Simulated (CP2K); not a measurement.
## A short convergence ladder for BiIO (P4/nmm, 6 atoms in the cell)

```
BiIO
1.0
    3.99220     0.00000     0.00000
    0.00000     3.99220     0.00000
    0.00000     0.00000     9.57601
Bi I O
2 2 2
Direct
  0.00000   0.50000   0.87329
  0.50000   0.00000   0.12671
  0.50000   0.00000   0.68049
  0.00000   0.50000   0.31951
  0.00000   0.00000   0.00000
  0.50000   0.50000   0.00000
```

Base method: LDA (Pade form), GPW, DZVP-MOLOPT-SR-GTH basis, GTH-PADE potentials (GTH_POTENTIALS) (CP2K 2026.2).

Base settings: CUTOFF = 450 Ry; REL_CUTOFF = 40 Ry; SMEAR/METHOD = FERMI_DIRAC; ELECTRONIC_TEMPERATURE = 232.09 K; KPOINTS/SCHEME = MONKHORST-PACK 3 3 2; GAMMA_CENTERED = T; XC_FUNCTIONAL = PADE; Bi/BASIS_SET = DZVP-MOLOPT-SR-GTH; Bi/POTENTIAL = GTH-PADE-q5; I/BASIS_SET = DZVP-MOLOPT-SR-GTH.

**The size of the supercell around a displaced atom**

On BiIO (P4/nmm, 12 atoms in the cell), and larger cells.

Steps: 2 x 1 x 1 supercell, one O atom moved by 0.02 angstrom along z; 2 x 2 x 1 supercell, one O atom moved by 0.02 angstrom along z; and so on, with k-meshes of 2 3 2, 2 2 2 and 2 2 1. These are thinned only roughly in proportion, so the sampling along the second axis also gets somewhat denser between the first two steps.

Only quantities that move along the ladder and can be compared are tabulated.

| atoms | largest change of a force by the displacement (eV/Å) |
|---|---|
| 12 | 0.1993 |
| 24 | 0.1785 |
| 48 | 0.1772 |

Smallest size that holds the largest change of a force by the displacement within 0.005 eV/Å of the last step, with all finer ones: 24; the step before is off by 0.022 eV/Å.

On the base run: the starting cell comes from a database of computed structures (which also holds hypothetical and non-ambient phases and stackings), without a prior relaxation at this level. Its lattice was rescaled by up to half a per cent. Values carry the incompleteness of an atom-centred basis.

Geometry of the last step, against that cell: 2 x 2 x 2 supercell, one O atom moved by 0.02 angstrom along z.
